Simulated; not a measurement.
The parent structure is LiCl in the rock salt structure (space group Fm-3m, No. 225).

```xyz
2
Lattice="0.0000 2.5752 2.5752 2.5752 0.0000 2.5752 2.5752 2.5752 0.0000" Properties=species:S:1:pos:R:3 pbc="T T T"
Cl     0.0000     0.0000     0.0000
Li     2.5752     2.5752     2.5752
```

Cartesian axes are those of the cell as printed.

Level of theory: PBE, PAW, cutoff 420 eV, no SOC.

Base values:

Electron mass: 0.47 mₑ (at Γ)
Valley order: Γ 6.26 eV; L along ⟨111⟩ 6.73 eV

It is then changed as follows: uniaxial stress, 2 GPa tension along x, with the cell and atoms free to relax against it.

What does the calculation give for the electron mass and valley order after the change?

The electron mass changes from 0.47 mₑ (at Γ) to 0.42 mₑ along x, 0.49 mₑ across (at Γ); the valley order (the lowest conduction-band minima on the path, energy above the VBM, named in the base's zone) becomes Γ 5.92 eV; L along [111] 6.56 eV (base: Γ 6.26 eV; L along ⟨111⟩ 6.73 eV).

The levels and masses belong to the bands next to the band gap. Load acts through the strain it causes; cell and atoms are relaxed under it. Effective masses come from finite differences of ±0.01 Å⁻¹. Beyond what the load breaks, stability against distortions was not tested.
